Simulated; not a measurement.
AlN (zinc blende; a metastable form), cell Al32N32, started from the crystal, held near 2 GPa [in the run: it stayed crystalline; mean temperature 313 K (target 300 K)]; MD at a mean temperature of 313 K and a mean pressure of 2.0 GPa, 2.4 ps sampled (in preparation the cell's shape was held), k-points: Γ only, no spin polarisation or spin-orbit coupling.

Prepared at the same level. Nuclei are classical, so zero-point motion is missing. On the run's last frame a denser k-mesh moved the forces by 0.012 eV/Å rms, the static pressure by 0.16 GPa and the free energy by -15 meV/atom, which is about how far such values are converged. Warnings of the run: stress scf threshold loose, symmetry auto disabled.

Question: What is the computed first peak of g(Al-N); first peak of g(Al-Al); volume per atom (PBE)?

Answer: 
- first peak of g(Al-N) = 1.90 Å, height 15.9
- first peak of g(Al-Al) = 3.11 Å, height 12.8
- volume per atom = 10.6 Å³
